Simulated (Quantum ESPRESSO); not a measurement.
Output of a Quantum ESPRESSO run (abridged):

```
     Message from routine setup:
     using ibrav=0 with symmetry is DISCOURAGED, use correct ibrav instead
     G-vector sticks info
     --------------------
     sticks:   dense  smooth     PW     G-vecs:    dense   smooth      PW
     Sum         497     401    121                57629    41283    6869

     bravais-lattice index     =            0
     lattice parameter (alat)  =       5.6087  a.u.
     unit-cell volume          =    1206.5109 (a.u.)^3
     number of atoms/cell      =            8
     number of atomic types    =            2
     number of electrons       =        64.00
     number of Kohn-Sham states=           38
     kinetic-energy cutoff     =      40.0000  Ry
     charge density cutoff     =     200.0000  Ry
     scf convergence threshold =      1.0E-11
     mixing beta               =       0.2000
     number of iterations used =            8  plain     mixing
     Exchange-correlation= SLA  PW   PBE  PBE
                           (   1   4   3   4   0   0   0)

     crystal axes: (cart. coord. in units of alat)
               a(1) = (   1.000000   0.000000   0.000000 )
               a(2) = (  -1.000000   1.000000   0.000000 )
               a(3) = (   0.000000   0.000000   6.838294 )

     reciprocal axes: (cart. coord. in units 2 pi/alat)
               b(1) = (  1.000000  1.000000 -0.000000 )
               b(2) = (  0.000000  1.000000  0.000000 )
               b(3) = (  0.000000 -0.000000  0.146235 )

     ./mg_pbe_v1.4.uspp.F.UPF
     Pseudo is Ultrasoft, Zval = 10.0
     Using radial grid of  821 points,  7 beta functions with:
     Q(r) pseudized with  8 coefficients,  rinner =    1.200   1.200   1.200
                                                       1.200   1.200

     ./o_pbe_v1.2.uspp.F.UPF
     Pseudo is Ultrasoft + core correction, Zval =  6.0
     Using radial grid of  737 points,  5 beta functions with:
     Q(r) pseudized with  8 coefficients,  rinner =    0.900   0.900   0.900
                                                       0.900   0.900

     atomic species   valence    mass     pseudopotential
     Mg               10.00    24.30500     Mg( 1.00)
     O                 6.00    15.99900     O ( 1.00)

     16 Sym. Ops., with inversion, found ( 8 have fractional translation)

   Cartesian axes

     site n.     atom                  positions (alat units)
         1        Mg     tau(   1) = (   0.0000000   0.0000000   3.0656073  )
         2        Mg     tau(   2) = (  -0.5000000   0.5000000   2.3585003  )
         3        Mg     tau(   3) = (   0.0000000   0.0000000   4.4797939  )
         4        Mg     tau(   4) = (  -0.5000000   0.5000000   3.7727211  )
         5        O      tau(   5) = (  -0.5000000   0.5000000   3.0656073  )
         6        O      tau(   6) = (   0.0000000   0.0000000   2.3585003  )
         7        O      tau(   7) = (  -0.5000000   0.5000000   4.4797939  )
         8        O      tau(   8) = (   0.0000000   0.0000000   3.7727211  )

     number of k points=     6  Fermi-Dirac smearing, width (Ry)=  0.0015
                       cart. coord. in units 2pi/alat
        k(    1) = (   0.0000000   0.0000000   0.0000000), wk =   0.0800000
        k(    2) = (   0.0000000   0.2000000   0.0000000), wk =   0.3200000
        k(    3) = (   0.0000000   0.4000000   0.0000000), wk =   0.3200000
        k(    4) = (   0.2000000   0.2000000   0.0000000), wk =   0.3200000
        k(    5) = (   0.2000000   0.4000000   0.0000000), wk =   0.6400000
        k(    6) = (   0.4000000   0.4000000   0.0000000), wk =   0.3200000

     Dense  grid:    57629 G-vectors     FFT dimensions: (  25,  36, 180)

     Smooth grid:    41283 G-vectors     FFT dimensions: (  24,  32, 160)

     Initial potential from superposition of free atoms

     starting charge      62.7991, renormalised to      64.0000

     negative rho (up, down):  4.065E-04 0.000E+00

     Self-consistent Calculation

     iteration #  1     ecut=    40.00 Ry     beta= 0.20
     Davidson diagonalization with overlap
     ethr =  1.00E-02,  avg # of iterations =  6.7

     negative rho (up, down):  3.394E-04 0.000E+00

     total energy              =    -631.47270078 Ry
     estimated scf accuracy    <       1.75400139 Ry

     iteration #  2     ecut=    40.00 Ry     beta= 0.20
     Davidson diagonalization with overlap
     ethr =  2.74E-03,  avg # of iterations =  2.0

     negative rho (up, down):  3.135E-04 0.000E+00

     total energy              =    -631.36538718 Ry
     estimated scf accuracy    <       0.44955743 Ry

     iteration #  3     ecut=    40.00 Ry     beta= 0.20
     Davidson diagonalization with overlap
     ethr =  7.02E-04,  avg # of iterations =  6.5

     negative rho (up, down):  3.381E-04 0.000E+00

     total energy              =    -631.41860223 Ry
     estimated scf accuracy    <       0.06406846 Ry

   [... 12 blocks of this kind left out ...]

     iteration # 16     ecut=    40.00 Ry     beta= 0.20
     Davidson diagonalization with overlap
     ethr =  1.35E-13,  avg # of iterations =  3.0

     negative rho (up, down):  1.749E-04 0.000E+00

     total energy              =    -631.42160280 Ry
     estimated scf accuracy    <          1.2E-10 Ry

     iteration # 17     ecut=    40.00 Ry     beta= 0.20
     Davidson diagonalization with overlap
     ethr =  1.35E-13,  avg # of iterations =  2.2

     negative rho (up, down):  1.740E-04 0.000E+00

     End of self-consistent calculation

          k = 0.0000 0.0000 0.0000 (  5133 PWs)   bands (ev):

   -72.2983 -72.2916 -71.7070 -71.7000 -39.1431 -39.1369 -39.0228 -39.0228
   -39.0164 -39.0164 -38.5094 -38.4769 -38.4768 -38.4711 -38.4615 -38.4615
   -16.5375 -16.0286 -15.4778 -15.2016  -3.1978  -2.2539  -1.1469  -0.6715
    -0.6715  -0.2847  -0.2847  -0.1074   0.1637   0.1638   0.4543   0.4544
     3.7924   4.0486   5.1575   6.2092   6.5417   8.0605

          k = 0.0000 0.2000 0.0000 (  5163 PWs)   bands (ev):

   -72.2973 -72.2906 -71.7054 -71.6994 -39.1417 -39.1355 -39.0389 -39.0324
   -39.0208 -39.0144 -38.5087 -38.4971 -38.4750 -38.4734 -38.4679 -38.4608
   -16.2689 -15.8114 -15.3344 -15.1349  -3.0519  -2.5713  -1.8622  -1.6266
    -0.9655  -0.8450  -0.5582  -0.2241  -0.1411   0.1498   0.2248   0.3666
     4.6106   4.6698   5.9391   6.9402   7.4291   8.5494

   [... 4 blocks of this kind left out ...]

     the Fermi energy is     3.1094 ev

!    total energy              =    -631.42160289 Ry
     estimated scf accuracy    <          2.3E-12 Ry
     smearing contrib. (-TS)   =      -0.00000000 Ry
     internal energy E=F+TS    =    -631.42160289 Ry

     The total energy is F=E-TS. E is the sum of the following terms:
     one-electron contribution =   -4064.93924407 Ry
     hartree contribution      =    2034.44052932 Ry
     xc contribution           =     -97.78862591 Ry
     ewald contribution        =    1496.86573776 Ry

     convergence has been achieved in  17 iterations

     negative rho (up, down):  1.740E-04 0.000E+00

     Forces acting on atoms (cartesian axes, Ry/au):

     atom    1 type  1   force =     0.00000000    0.00000000   -0.00002374
     atom    2 type  1   force =     0.00000000    0.00000000    0.00966529
     atom    3 type  1   force =     0.00000000    0.00000000   -0.00966529
     atom    4 type  1   force =     0.00000000    0.00000000    0.00002374
     atom    5 type  2   force =     0.00000000    0.00000000    0.00013587
     atom    6 type  2   force =     0.00000000    0.00000000   -0.02417226
     atom    7 type  2   force =     0.00000000    0.00000000    0.02417226
     atom    8 type  2   force =     0.00000000    0.00000000   -0.00013587

     Total force =     0.036817     Total SCF correction =     0.000009

     negative rho (up, down):  1.740E-04 0.000E+00
          total   stress  (Ry/bohr**3)                   (kbar)     P=        2.93
  -0.00004164  -0.00000000   0.00000000           -6.13       -0.00        0.00
  -0.00000000  -0.00004164   0.00000000           -0.00       -6.13        0.00
   0.00000000   0.00000000   0.00014311            0.00        0.00       21.05

   JOB DONE.
```

Task: Reconstruct the input of this run.

Result: Other spellings and defaults could give the same log, and not every line can be read from it. The input that was run (DFT, PBE, plane waves, GBRV 1.5 ultrasoft (PBE) pseudopotentials):

```fortran
&control
 calculation = 'scf',
 prefix = 'scf',
 outdir = './tmp',
 pseudo_dir = './',
 tprnfor = .true.,
 tstress = .true.,
/
&system
 ibrav = 0,
 nat = 8,
 ntyp = 2,
 ecutwfc = 40,
 ecutrho = 200,
 occupations = 'smearing',
 smearing = 'fd',
 degauss = 0.00147,
/
&electrons
 conv_thr = 1.0e-11,
 mixing_beta = 0.2,
/
ATOMIC_SPECIES
Mg    24.3050  mg_pbe_v1.4.uspp.F.UPF
O     15.9990  o_pbe_v1.2.uspp.F.UPF
ATOMIC_POSITIONS crystal
Mg    0.0000000000    0.0000000000    0.4483000000
Mg    0.0000000000    0.5000000000    0.3448960000
Mg    0.0000000000    0.0000000000    0.6551040000
Mg    0.0000000000    0.5000000000    0.5517050000
O     0.0000000000    0.5000000000    0.4483000000
O     0.0000000000    0.0000000000    0.3448960000
O     0.0000000000    0.5000000000    0.6551040000
O     0.0000000000    0.0000000000    0.5517050000
K_POINTS automatic
5 5 1  0 0 0
CELL_PARAMETERS angstrom
   2.9679890000     0.0000000000     0.0000000000
  -2.9679890000     2.9679890000     0.0000000000
   0.0000000000     0.0000000000    20.2959820000
```

The starting cell has typed, rounded lattice constants, without a prior relaxation at this level. The slab is cut from that crystal, and its faces are unrelaxed. Its lattice was rescaled by up to half a per cent. Spin polarisation is off, though cut faces can carry moments; a gap of a slab can lie between surface states.
